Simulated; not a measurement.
## CO on the 1x1 (100) surface of rock-salt TiN (cut with top plane N + Ti), one in a 2x2 cell, started at the site 'top Ti'

Host crystal: rock-salt TiN, a metal or without a clear band gap (PBE).

Calculation: PBE (plane waves to 420 eV, PAW).

Set-up: 34 atoms, 6.5 Å thick at the start under the adsorbate (thin: gaps and levels are the slab's own); mesh 5x5x1; 0.1 eV smearing; dipole correction on; 16 atoms held, the rest relaxed; held to the start's symmetry, so lower structures may exist; no spin, no spin-orbit, no U, no dispersion correction. At the end it is bonded to Ti. In PBE it is, or lies within 0.03 eV of, the lowest of the starts that converged.

| Item | Result |
|---|---|
| adsorption energy against CO(g) | -0.66 eV |
| work function of the top face | 3.63 eV |
| change of the work function | 0.81 eV |
| change of the step from the bottom to the top vacuum level, against the clean slab | 0.76 eV |
| energy released by relaxation | 0.49 eV |
| height of the binding atom over the mean of the host atoms within 0.3 Å of the top one | 2.196 Å |
| nearest host atoms of the binding atom | Ti at 2.15 Å, N at 3.03 Å, N at 3.03 Å |
| largest move of a host atom | 0.14 Å |
| cost | very roughly 14 core-minutes |

A negative adsorption energy means that the adsorbate is more stable on the surface than in its reference.
